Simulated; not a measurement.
zinc blende GaN, (110) cell, strained to GaN +1.0% (GaN held in this type, which need not be the stable form; held in plane at the lattice of GaN strained by +1 %): strain +1.00 and +1.00 % in plane, -0.51 % along the normal after relaxing.

```yaml
crystal:
  lattice:
    - [3.24850, 0.00000, 0.00000]
    - [0.00000, 4.59401, 0.00000]
    - [0.00000, 0.00000, 3.20007]
  atoms:
    - { symbol: Ga, position: [0.00000, 0.00096, 0.00000] }
    - { symbol: N, position: [0.50000, 0.24904, 0.00000] }
    - { symbol: Ga, position: [0.50000, 0.50096, 0.50000] }
    - { symbol: N, position: [0.00000, 0.74904, 0.50000] }
```

Values marked by level come from PBE (plane waves to 420 eV, PAW); r2SCAN (plane waves to 500 eV, PAW); PBE with spin-orbit coupling (plane waves to 420 eV, PAW); HSE06 (plane waves to 420 eV, PAW); HSE06 with spin-orbit coupling (plane waves to 420 eV, PAW). Geometries and values that name no level are of the first. Values not marked SOC have no spin–orbit coupling; PBE gaps are too small against experiment. Its k-point mesh 10×7×10, Fermi–Dirac width 0.01 eV. HSE06 ran on meshes of its own (6×4×6, 5×4×5); its edges and gaps are taken over the mesh and over extra points off it, mostly where PBE has its edges.

All levels ran on one geometry.

| level | mesh | gap (eV) | valence edge over the mean potential (eV) | conduction edge (eV) |
|---|---|---|---|---|
| PBE | 10×7×10 | 1.38 | 4.02 | 5.40 |
| r2SCAN | 10×7×10 | 1.78 | 3.75 | 5.53 |
| HSE06 | 6×4×6 | ___ | ___ | ___ |
| PBE+SOC | 10×7×10 | 1.38 | 4.02 | 5.40 |
| HSE06+SOC | 5×4×5 | ___ | ___ | ___ |

Task: Fill in the missing entries.

Result: 
- HSE06, gap (eV): 2.58
- HSE06, valence edge over the mean potential (eV): 3.21
- HSE06, conduction edge (eV): 5.79
- HSE06+SOC, gap (eV): 2.59
- HSE06+SOC, valence edge over the mean potential (eV): 3.21
- HSE06+SOC, conduction edge (eV): 5.80
